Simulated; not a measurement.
Starting structure for NH2 on the 1x1 (110) surface of bcc Mo, one in a 2x2 cell, started at the site 'bridge Mo-Mo (span 2.7 Å)'.

```yaml
crystal:
  lattice:
    - [5.47470, 0.00000, 0.00000]
    - [-1.82490, 5.16159, 0.00000]
    - [0.00000, 0.00000, 26.00000]
  atoms:
    - { symbol: Mo, position: [0.25000, 0.25000, 0.37429] }
    - { symbol: Mo, position: [0.25000, 0.75000, 0.37429] }
    - { symbol: Mo, position: [0.75000, 0.25000, 0.37429] }
    - { symbol: Mo, position: [0.75000, 0.75000, 0.37429] }
    - { symbol: Mo, position: [0.00000, 0.00000, 0.45665] }
    - { symbol: Mo, position: [0.00000, 0.50000, 0.45665] }
    - { symbol: Mo, position: [0.50000, 0.00000, 0.45665] }
    - { symbol: Mo, position: [0.50000, 0.50000, 0.45665] }
    - { symbol: Mo, position: [0.25000, 0.25000, 0.54335] }
    - { symbol: Mo, position: [0.25000, 0.75000, 0.54335] }
    - { symbol: Mo, position: [0.75000, 0.25000, 0.54335] }
    - { symbol: Mo, position: [0.75000, 0.75000, 0.54335] }
    - { symbol: Mo, position: [0.00000, 0.00000, 0.62571] }
    - { symbol: Mo, position: [0.00000, 0.50000, 0.62571] }
    - { symbol: Mo, position: [0.50000, 0.00000, 0.62571] }
    - { symbol: Mo, position: [0.50000, 0.50000, 0.62571] }
    - { symbol: N, position: [0.00000, 0.25000, 0.69648] }
    - { symbol: H, position: [0.14978, 0.25000, 0.71879] }
    - { symbol: H, position: [0.85022, 0.25000, 0.71879] }
```

The numbers are results of PBE (plane waves to 420 eV, PAW), not measurements.

Set-up: 19 atoms, 6.5 Å thick at the start under the adsorbate (thin: gaps and levels are the slab's own); mesh 6x6x1; 0.1 eV smearing; dipole correction on; 8 atoms held, the rest relaxed; start symmetry kept, larger cells not searched; no spin, no spin-orbit, no U, no dispersion correction. Held atoms (counted from 1): 1, 2, 3, 4, 5, 6, 7, 8.

Problem. Which atoms move most when this structure relaxes, how far, and what energy is gained?

Solution. the energy falls by 0.28 eV. At the end it is bonded to 2 Mo. In PBE it is, or lies within 0.03 eV of, the lowest of the starts that converged. Moves over a fifth of the largest (Å, atoms counted from 1):

| atom | Δx | Δy | Δz |
|---|---|---|---|
| H18 | -0.03 | 0.23 | -0.02 |
| H19 | 0.03 | -0.23 | -0.02 |
| Mo13 | 0.05 | 0.01 | 0.11 |
| Mo14 | -0.05 | -0.01 | 0.11 |
| Mo15 | -0.05 | -0.02 | -0.05 |
| Mo16 | 0.05 | 0.02 | -0.05 |
| N17 | 0.00 | 0.00 | -0.05 |

Path of the relaxation:

```json
[
 {"step": "1", "E − E_final (eV)": "0.278", "largest force component (eV/Å)": "2.130"},
 {"step": "2", "E − E_final (eV)": "0.085", "largest force component (eV/Å)": "0.538"},
 {"step": "3", "E − E_final (eV)": "0.023", "largest force component (eV/Å)": "0.287"},
 {"step": "4", "E − E_final (eV)": "0.014", "largest force component (eV/Å)": "0.357"},
 {"step": "5", "E − E_final (eV)": "0.002", "largest force component (eV/Å)": "0.195"},
 {"step": "6", "E − E_final (eV)": "0.000", "largest force component (eV/Å)": "0.054"},
 {"step": "7", "E − E_final (eV)": "0.000", "largest force component (eV/Å)": "0.020"}
]
```
